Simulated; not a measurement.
## L1₀ (CuAu-type) FePd (two-atom tetragonal cell): properties by level of theory

```tsv
level (code)	lattice parameter a (Å)	c axis length (Å)	magnetic moment on the Fe site (μB)
LDA	___	3.672	___
PBE	2.711	___	___
B3LYP (VWN-RPA form)	2.782	3.796	3.40
HSE06	2.751	3.739	3.49
r²SCAN0	2.750	___	___
r²SCANh	2.715	___	3.41
```

Task: Some entries are withheld; supply them.

Result: 
- LDA, lattice parameter a (Å): 2.635
- LDA, magnetic moment on the Fe site (μB): 2.80
- PBE, c axis length (Å): 3.771
- PBE, magnetic moment on the Fe site (μB): 3.00
- r²SCAN0, c axis length (Å): 3.715
- r²SCAN0, magnetic moment on the Fe site (μB): 3.58
- r²SCANh, c axis length (Å): 3.734

The program's density-functional and Hartree–Fock values are scalar-relativistic unless marked +SOC, with PAW data made under PBE.

Spin-polarised runs: LDA (parallel moments), PBE (parallel moments), B3LYP (VWN-RPA form) (parallel moments), HSE06 (parallel moments), r²SCAN0 (parallel moments), r²SCANh (parallel moments).

The computed numbers hold no vibrational or temperature effects.
